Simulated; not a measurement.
The parent structure is FeO in the rock salt structure (space group Fm-3m, No. 225; a = 4.309 Å; ferromagnetic). Axes: x, y, z lie along the cube axes.

All numbers come from PBE, PAW, 420 eV (without spin-orbit coupling).

Base values:

The largest site moment is 3.45 μB, the magnetic state comes out as ferromagnetic and the band gap comes out as zero.

Now apply this change: a free-standing slab of 1 layer (2 atoms, 2 a layer) is cut normal to the z axis, with 15 Å of vacuum and the in-plane cell held at bulk; forces were under the threshold from the start, so the atoms kept their bulk positions.

Q: What happens to the largest site moment?

A: The largest site moment drops by 0.14 μB (3.45 μB → 3.31 μB).

Q: What happens to the magnetic state?

A: The magnetic state stays ferromagnetic.

Q: What happens to the band gap?

A: The band gap remains zero.

Stability against distortions was not tested. No Hubbard U is applied and the magnetic state is the run's own (FeO ferromagnetic); other magnetic orders, which need larger cells, were not tried and can change the gap. In its common phase, real FeO is an antiferromagnetic insulator at low temperature.
